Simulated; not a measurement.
Density of states of GeTe (R3m) below the valence band maximum, PBEsol with spin-orbit coupling, rigid bands run with an electronic-structure code; cell volume 52.5 Å³.

```tsv
energy from edge (eV)	10⁻³ states/eV/cell
0.006	16.3
0.031	35.7
0.056	44.9
0.081	54.1
0.106	72.1
0.131	89.3
0.156	108
0.181	136
0.206	169
0.231	234
0.256	272
0.281	325
0.319	330
0.344	348
0.369	379
0.394	440
0.419	518
0.444	628
0.469	749
0.494	804
0.519	852
0.544	976
0.569	1100
0.594	1030
```

What effective density of states at 300 K does this give (∫ g(E) exp(−E/k_BT) dE, both spins, divided by the cell's size)?

1.5e19 cm⁻³, a density-of-states mass of 0.70 mₑ, valleys and band degeneracy included.

Geometry: cell and atoms relaxed with PBEsol.
